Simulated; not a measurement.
Consider Pt vacancy in TiPt3 (Pm-3m), neutral cell. All values below come from PBE, PAW (plane waves to 420 eV).

Settings: 32 host sites, the relaxed PBE lattice, a 2×2×2 k-point mesh shifted by half a step, smearing 0.10 eV, spin-restricted, no image-charge correction. Energies are static. Spin-orbit coupling is left out. Forms of the defect that were not tried may lie lower. The order of the sites in energy changes with the mesh.

Barriers: single points on a 4×4×4 k-point mesh shifted by half a step at the bands' geometries (they differ from the bands' own by up to 0.13 eV, and are uncertain by about as much).

Relaxed starting cell (atoms counted from 1):

```
Pt23Ti8
1.0
    7.89638     0.00000     0.00000
    0.00000     7.89638     0.00000
    0.00000     0.00000     7.89638
Ti Pt
8 23
Direct
  0.00604   0.00766   0.00174
  0.99782   0.99969   0.50119
  0.00584   0.49447   0.00124
  0.99844   0.50236   0.50164
  0.49230   0.00800   0.00118
  0.50088   0.99990   0.50164
  0.49316   0.49482   0.00161
  0.50089   0.50253   0.50109
  0.24965   0.25117   0.50143
  0.24940   0.75079   0.00135
  0.24933   0.75123   0.50150
  0.74952   0.25087   0.00165
  0.74941   0.25122   0.50157
  0.74948   0.75121   0.00162
  0.74934   0.75098   0.50155
  0.00253   0.25116   0.24590
  0.00266   0.25081   0.75733
  0.00043   0.75114   0.25201
  0.00033   0.75095   0.75101
  0.49614   0.25088   0.24554
  0.49617   0.25114   0.75750
  0.49844   0.75093   0.25198
  0.49841   0.75087   0.75103
  0.24951   0.00413   0.24554
  0.24972   0.00432   0.75771
  0.24924   0.49788   0.24555
  0.24917   0.49775   0.75721
  0.74947   0.00199   0.25220
  0.74964   0.00196   0.75097
  0.74929   0.50012   0.25185
  0.74923   0.49999   0.75117
```

End state 1 differs by these moves (Å; atoms that move under 0.08 Å are left out):

```csv
atom,element,Δx,Δy,Δz
1,Ti,-0.05,-0.06,0.01
8,Ti,-0.01,-0.06,0.05
21,Pt,-1.90,0.00,1.90
```

Q: What forward and backward barriers to end state 1 does PBE, PAW give?

A: forward 1.72 eV, backward 1.72 eV; at the saddle point atom 21 has neighbours 2 Pt at 2.67, 2 Pt at 2.86; 2 Ti at 2.46 Å. The saddle point's order was not checked, and it lies on a symmetry element of the cell, where a band can be held.

End state 2 differs by these moves (Å; atoms that move under 0.08 Å are left out):

```
atom  element     Δx     Δy    Δz
----  -------  -----  -----  ----
1          Ti   1.75   1.75  0.00
3          Ti  -0.11   0.11  0.00
5          Ti   0.12  -0.12  0.00
7          Ti   0.12   0.12  0.00
```

Q: What forward and backward barriers to end state 2 does PBE, PAW give?

A: forward 1.04 eV, backward 0.84 eV; at the saddle point atom 1 has neighbours 4 Pt at 2.51, 2 Pt at 3.06; 2 Ti at 3.17 Å. The saddle point's order was not checked, and it lies on a symmetry element of the cell, where a band can be held.
